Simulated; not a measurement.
Bader charge (e) of the atoms of the slab's upper half, from the top down, for a constructed model of the (110) surface of bcc W, a pseudomorphic layer of Nb in the host's stacking (bottom of the slab: a bare face, its two planes held).

Level of theory: PBE (plane waves to 420 eV, PAW).

Slab: 7 atoms, 14.2 Å thick at the start with caps and adatoms; k 14x14x1, smearing 0.1 eV, dipole-corrected; 2 atoms held, the rest relaxed; held to the start's symmetry, so lower structures may exist; no spin, no spin-orbit, no U. It is one candidate, not shown to be the stable structure of the face.

```json
[
 {"atom": "Nb7", "depth (Å)": "0.00", "Bader charge (e)": "0.14"},
 {"atom": "W6", "depth (Å)": "2.27", "Bader charge (e)": "-0.16"},
 {"atom": "W5", "depth (Å)": "4.52", "Bader charge (e)": "0.01"},
 {"atom": "W4", "depth (Å)": "6.76", "Bader charge (e)": "0.01"}
]
```
